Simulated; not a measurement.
Starting geometry of a relaxation of a model of amorphous Zr₂₀O₄₁Li₂, as a machine-learned potential (CHGNet) left it. It is a model cell: composition and starting density were chosen by hand, and all elements were melted together.

```
CELL_PARAMETERS angstrom
      9.26496     0.00000     0.00000
      0.00000     9.26496     0.00000
      0.00000     0.00000     9.26496
ATOMIC_POSITIONS crystal
  Zr 0.77344 0.69361 0.89876
  Zr 0.06476 0.50781 0.65988
  Zr 0.10218 0.78208 0.10985
  Zr 0.79845 0.26773 0.43417
  Zr 0.89596 0.37430 0.09037
  Zr 0.73932 0.94119 0.21296
  Zr 0.68601 0.62921 0.49490
  Zr 0.31230 0.33782 0.92844
  Zr 0.19891 0.46114 0.23947
  Zr 0.60140 0.97311 0.59070
  Zr 0.39728 0.09781 0.30991
  Zr 0.35755 0.71367 0.75336
  Zr 0.23455 0.05151 0.66750
  Zr 0.71832 0.36790 0.76535
  Zr 0.39428 0.36077 0.57378
  Zr 0.47810 0.68575 0.12640
  Zr 0.84852 0.04252 0.86855
  Zr 0.05953 0.10391 0.26182
  Zr 0.95414 0.87676 0.54521
  Zr 0.42258 0.99657 0.98575
  O  0.87669 0.26117 0.89309
  O  0.73596 0.84535 0.43632
  O  0.50768 0.75243 0.57432
  O  0.65507 0.99703 0.98122
  O  0.73809 0.47989 0.97025
  O  0.02085 0.56878 0.13667
  O  0.34902 0.32120 0.35126
  O  0.62317 0.39035 0.52630
  O  0.43924 0.18862 0.10400
  O  0.78049 0.86670 0.71573
  O  0.54524 0.59973 0.32317
  O  0.27200 0.12365 0.87816
  O  0.42998 0.12483 0.54931
  O  0.27968 0.55149 0.55248
  O  0.01308 0.02793 0.70763
  O  0.87607 0.10916 0.12731
  O  0.71431 0.13949 0.68650
  O  0.69810 0.58196 0.70866
  O  0.29123 0.79656 0.97294
  O  0.94001 0.85302 0.96800
  O  0.93702 0.65371 0.52157
  O  0.89620 0.36901 0.60908
  O  0.49079 0.34186 0.78645
  O  0.38015 0.47657 0.09607
  O  0.90593 0.07485 0.43575
  O  0.22466 0.99980 0.15468
  O  0.26018 0.68007 0.24846
  O  0.71080 0.74116 0.12169
  O  0.97993 0.87611 0.27330
  O  0.18693 0.82457 0.64450
  O  0.24779 0.52800 0.82608
  O  0.20122 0.05199 0.42971
  O  0.53409 0.69793 0.90627
  O  0.01184 0.32332 0.32210
  O  0.49026 0.90537 0.20253
  O  0.20278 0.29219 0.66497
  O  0.96184 0.58889 0.82286
  O  0.62738 0.09374 0.36489
  O  0.13462 0.31207 0.07954
  O  0.74277 0.36264 0.24585
  O  0.43493 0.94258 0.75789
  Li 0.53487 0.39061 0.23006
  Li 0.36562 0.69166 0.42702
```

Method: PBE, scalar-relativistic without spin-orbit coupling (plane waves to 420 eV, PAW). Sampling: the zone centre alone; Fermi-Dirac width 0.02 eV; no spin polarisation. The cell may change its shape at fixed volume.

Neighbours within Zr-Zr 3.41 Å, Zr-O 2.78 Å, Zr-Li 3.14 Å, O-O 1.58 Å, O-Li 2.33 Å, Li-Li 2.86 Å count as bonded. Two cations that share two anions don't count as bonded, nor two that share one unless they lie closer than Zr-Zr 3.32 Å, Zr-Li 3.05 Å, Li-Li 2.78 Å.

Question: What does the relaxation do?

Answer: The energy falls by 30 meV/atom in 24 steps, and the largest force component goes from 0.48 to 0.021 eV/Å. Self-consistency was reached. Stress components of up to 4.1 GPa stay. Mean coordination at one set of cut-offs (metal atoms count anions alone where O, N, F or Cl are present): Zr 6.75 to 6.75, O 3.49 to 3.46, Li 4.00 to 3.50.

Question: Which 6 atoms move most, and how (Å, apart from the cell's own change and a common shift)?

Answer: 
```csv
atom,dx,dy,dz
O34,-0.26,-0.45,-0.68
Li62,0.22,-0.24,-0.67
O27,-0.42,-0.46,-0.08
O50,-0.05,-0.57,-0.17
Li63,-0.47,0.13,0.26
Zr2,-0.10,0.47,-0.11
```
